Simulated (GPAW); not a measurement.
## Short convergence ladders for Sb (Pm-3m, 1 atom in the cell)

```
Sb
1.0
    3.07409     0.00000     0.00000
    0.00000     3.07409     0.00000
    0.00000     0.00000     3.07409
Sb
1
Cartesian
  0.00000   0.00000   0.00000
```

Base method: PBEsol, GPAW PAW datasets PBEsol (made by gpaw-setup) (plane waves; GPAW).

Base settings: mode = pw; ecut = 550 eV; xc = PBEsol; kpts = 9 9 9; mesh shift (steps) = 0 0 0; occupations.name = methfessel-paxton; occupations.width = 0.1 eV; occupations.order = 0; nbands = -5; symmetry.symmorphic = false.

The count of work is k-points × plane waves × bands × iterations; it is no time. Core times come from one kind of shared machine, to one figure; runs under 30 s give none.

**The width of Fermi-Dirac smearing**

In this ladder: kpts = 15 15 15; occupations.name = fermi-dirac; occupations.order = default.

Narrow widths need finer meshes than wide ones, so the last steps can hold mesh noise.

Only quantities that move along the ladder and can be compared are tabulated; pressure and forces are left out, as mesh noise rules them at narrow widths.

| occupations.width | free energy less the last step's (meV/atom) | energy extrapolated to zero width less the last step's (meV/atom) |
|---|---|---|
| 1 eV | -881.56 | 32.59 |
| 0.5 eV | -210.66 | 1.86 |
| 0.3 eV | -74.69 | -1.22 |
| 0.2 eV | -32.44 | -0.81 |
| 0.1 eV | -6.69 | -0.35 |
| 0.05 eV | 0.00 | 0.00 |

State of the energy extrapolated to zero width at the end of the ladder: still drifting one way, by 0.81 meV/atom over the last two steps, so the last step is no safe reference.

Widest occupations.width that holds the free energy within 5 meV/atom: not settled: the last two steps still differ by 6.7 meV/atom, over half the tolerance, so the ladder does not show it.

The extrapolation to zero width removes most of the smearing's effect on the energy.

**The width of Methfessel-Paxton smearing**

In this ladder: kpts = 15 15 15; occupations.order = 1.

Narrow widths need finer meshes than wide ones, so the last steps can hold mesh noise.

Only quantities that move along the ladder and can be compared are tabulated; pressure and forces are left out, as mesh noise rules them at narrow widths.

| occupations.width | free energy less the last step's (meV/atom) |
|---|---|
| 1 eV | -1.85 |
| 0.5 eV | -1.11 |
| 0.3 eV | -0.78 |
| 0.2 eV | -0.66 |
| 0.1 eV | -0.24 |
| 0.05 eV | 0.00 |

State of the free energy at the end of the ladder: still drifting one way, by 0.66 meV/atom over the last two steps, so the last step is no safe reference.

**The mesh under tetrahedron occupations**

In this ladder: occupations.name = improved-tetrahedron-method; occupations.width = default; occupations.order = default.

Only quantities that move along the ladder and can be compared are tabulated.

| kpts | free energy less the last step's (meV/atom) | pressure (GPa) | count of work / last | core time / last (rough) |
|---|---|---|---|---|
| 5 5 5 | 75.66 | -2.26 | 0.020 | – |
| 6 6 6 | 4.27 | -2.11 | 0.040 | – |
| 7 7 7 | -8.74 | -1.88 | 0.040 | – |
| 8 8 8 | -13.28 | -1.74 | 0.071 | – |
| 10 10 10 | 7.74 | -1.57 | 0.11 | – |
| 13 13 13 | -3.95 | -1.49 | 0.18 | – |
| 16 16 16 | 0.76 | -1.42 | 0.36 | 0.4 |
| 20 20 20 | 0.75 | -1.33 | 0.58 | 0.9 |
| 25 25 25 | 0.00 | -1.31 | 1.0 | 1 |

Coarsest kpts that holds the pressure within 0.05 GPa of the last step, with all finer ones: 20 20 20; the step before is off by 0.11 GPa.

Coarsest kpts that holds the free energy within 2 meV/atom of the last step, with all finer ones: 16 16 16, at 0.36 of the last step's count of work and about 0.4 of the last step's time; the step before is off by 3.9 meV/atom.

On the base run: the starting cell comes from a database of computed structures (which also holds hypothetical and non-ambient phases and stackings), without a prior relaxation at this level. Its lattice was rescaled by up to half a per cent.

Left out of this page: 4 runs of the series outside the window shown, repeating another row's setting, or not comparable.
